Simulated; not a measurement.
The parent structure is GeSe in the GeS type structure (space group Pnma, No. 62; a = 10.961 Å, b = 3.876 Å, c = 4.432 Å; layered, stacked along the Cartesian x axis). Axes: x, y, z lie along a, b, c of the conventional cell.

The values are results of PBE-D3(BJ) (PAW; 420 eV plane waves; spin-orbit coupling left out), not measurements.

Perturbation: uniaxial strain ε_zz = −1.09 %, all other strain components held at zero, atoms relaxed at fixed cell.

### Question
Predict the stress tensor and what it implies for the stiffness.

### Answer
Stress of the strained cell less that of the base (GPa, compression positive):
```
   0.48    0.00    0.00
   0.00    0.85    0.00
   0.00    0.00    0.94
```

Then −Δσ_ii/ε with ε = -0.0109 gives relaxed-ion elastic constants: C33 ≈ 86 GPa, C13 ≈ 44 GPa and C23 ≈ 78 GPa.

No phonon test of stability was made. The program warned that a D3 coordination switch lies within reach, so dispersion energies are less smooth here.
